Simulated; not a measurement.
KNbO3, pressure series

The parent structure is KNbO₃ in the cubic perovskite structure (space group Pm-3m, No. 221; a = 4.026 Å).

Cell and atoms are relaxed at each pressure.

Level of theory: PBE, PAW, 420 eV (without spin-orbit coupling).

Candidates:
(a) pressure 15 GPa
(b) pressure 9 GPa
(c) pressure 22.5 GPa
(d) pressure 2.1 GPa

For the base:

| Item | Value |
|---|---|
| Band gap | 1.53 eV |

Task: Order them by band gap, lowest first.

Result: (d) pressure 2.1 GPa (1.55 eV), (b) pressure 9 GPa (1.62 eV), (a) pressure 15 GPa (1.68 eV), (c) pressure 22.5 GPa (1.73 eV)

Load acts through the strain it causes; cell and atoms are relaxed under it. No phonon test of stability was made. No other phases were tried under pressure. Many cubic perovskites are stable only at high temperature; tilts and polar distortions were not tested. This is not the structure that KNbO3 has at room temperature and ambient pressure.
